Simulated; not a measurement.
**ZrN: response to strain**

Base system: ZrN in the rock salt structure (space group Fm-3m, No. 225; a = 4.5951 Å; relaxed with 0.1 eV smearing). Axes: x, y, z lie along the cube axes.

Strains are applied to the cell and any free atomic positions relax; under stress the whole cell relaxes.

Computed with PBE, no SOC.

Notes on the quantities. energy relative to the base: free energy F.

```json
[
 {"case": "base", "energy relative to the base": "0 meV/atom", "pressure": "0.0 GPa", "volume per atom": "12.13 Å³"},
 {"case": "isotropic strain +3.86 %", "energy relative to the base": "+111 meV/atom", "pressure": "-22.1 GPa", "volume per atom": "13.59 Å³"},
 {"case": "uniaxial strain ε_xx = −2.70 %", "energy relative to the base": "+16 meV/atom", "pressure": "7.7 GPa", "volume per atom": "11.80 Å³"},
 {"case": "uniaxial strain ε_yy = −0.16 %", "energy relative to the base": "+0.1 meV/atom", "pressure": "0.4 GPa", "volume per atom": "12.11 Å³"},
 {"case": "uniaxial stress, 3 GPa compression along z", "energy relative to the base": "+0.7 meV/atom", "pressure": "–", "volume per atom": "12.08 Å³"}
]
```

Beyond what the load breaks, stability against distortions was not tested. The final runs are not spin-polarised. An odd electron count without spin: ZrN.
